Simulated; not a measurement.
We consider 1T (CdI2-type) Sc2C (structure not from a measured cell), described by r²SCAN+rVV10 (PAW).

The run printed, among other lines:

```
Relaxation: its limit of steps is 80 (relax.max_steps)
Crystal: 3 atoms, lattice volume = 54.817 Å³
Basis set: ecut = 560 eV, 1641 PW (Γ), exchange–correlation on 81×81×135 points (27 copies of the dense FFT grid, shifted against one another)
Bands: 17, of which v1, the nominal top of the filled ones, is band 13 counted from 1 (12 counted from 0)
Symmetry: 12 space group operations
Space group: P-3m1 (ITA 164), of the structure as read, at distance tolerance 3.8e-5 Å
k-points: 330 of 3240
Initial density: superposition of atomic densities (chi_scale 0.1, normalization cell, long waves kept (reshape's long-wave potential 0.08 eV rms))
Functional: x = r2scan, c = r2scan + rvv10(b = 11.95, C = 0.0093); τ floored in thin density (d = 2e-4 eV/Å³)
SCF iter   1: F=—  HF=-4534.274081 eV  |F-HF|=—  |Δ(HF+E_count)|=         —  Δρ=7.82e-2  dr2=7.87e0  dr2_τ=4.80e-1
SCF iter   2: F=—  HF=-4532.998830 eV  |F-HF|=—  |Δ(HF+E_count)|=    1.28e0  Δρ=2.90e-2  dr2=1.32e0  dr2_τ=9.18e-2
  ...
SCF 1 converged in 9 iterations: F = -4532.865606 eV  dr2 = 5.35e-8
Crystal: 3 atoms, lattice volume = 54.817 Å³
Initial density: handed on by an earlier stage of this run
SCF 2 converged in 6 iterations: F = -4532.863439 eV  dr2 = 1.47e-7
Crystal: 3 atoms, lattice volume = 54.817 Å³
SCF 3 converged in 10 iterations: F = -4532.867690 eV  dr2 = 1.44e-12
Crystal: 3 atoms, lattice volume = 54.817 Å³
SCF 4 converged in 5 iterations: F = -4532.867708 eV  dr2 = 6.45e-9
Crystal: 3 atoms, lattice volume = 54.817 Å³
SCF 5 converged in 4 iterations: F = -4532.867724 eV  dr2 = 6.66e-9
Crystal: 3 atoms, lattice volume = 54.817 Å³
SCF iter   4: F=—  HF=-4532.867723 eV  |F-HF|=—  |Δ(HF+E_count)|=  1.24e-10  Δρ=3.40e-7  dr2=2.27e-11  dr2_τ=1.32e-11
SCF iter   5: F=-4532.867723 eV  HF=-4532.867723 eV  |F-HF|=2.73e-12  |Δ(HF+E_count)|=  9.37e-11  Δρ=4.28e-8  dr2=1.26e-12  dr2_τ=1.48e-13
SCF 6 converged in 5 iterations: F = -4532.867723 eV  dr2 = 1.26e-12
SCF converged after 5 iterations
Free energy (F): -4532.867723 eV
Internal energy: -4532.848043 eV  (E = F + TS)
E sigma→0 (E₀):  -4532.857883 eV
Fermi energy:    9.333652 eV
--- Forces (eV/Å), atoms counted from 1 ---
  atom   1  Sc     0.00000000     0.00000000     0.00007984
  atom   2  Sc    -0.00000000    -0.00000000    -0.00007984
  atom   3  C      0.00000000     0.00000000     0.00000000
--- Stress (GPa, compression-positive) ---
       -1.493616      -0.000000       0.000000
       -0.000000      -1.493616       0.000000
        0.000000       0.000000      -1.489642
  P = ⅓ Tr σ = -1.4923 GPa (-14.923 kbar)
```

### Question
Write an input file that produces this run.

### Answer
One answer among several that fit: 
Input:
```yaml
crystal:
  lattice:
    - [3.3389519049, 0.0, 0.0]
    - [-1.6694759525, 2.8916171717, 0.0]
    - [0.0, 0.0, 5.6775902208]
  atoms:
    - { symbol: Sc, position: [0.6666666667, 0.3333333333, 0.7183071413] }
    - { symbol: Sc, position: [0.3333333333, 0.6666666667, 0.2816928587] }
    - { symbol: C, position: [0.0, 0.0, 0.5] }
basis:
  ecutwfc: 560
  ecutrho_ratio: 4
  xc_grid: 3
kpoints:
  mp_grid: { grid: [18, 18, 10] }
hamiltonian:
  xc: r2scan
  dispersion: rvv10
  pseudopotentials: { paw: { folder: ./paw }, kind: paw }
scf:
  occupations: { method: fermi_dirac, width: 0.05 }
output:
  forces: true
  stress: true
  eigenvalues: true
relax:
  f_tol: 0.004
  escape_saddle: false
  max_steps: 80
  cell: { stress_tol: 0.02, fix: [volume] }
```

The cell is one volume of an energy–volume scan, off the minimum.

The PAW data were made under PBE.

Note: the relaxation could not lower the start's symmetry, so the cell can be a saddle point above a distorted one.
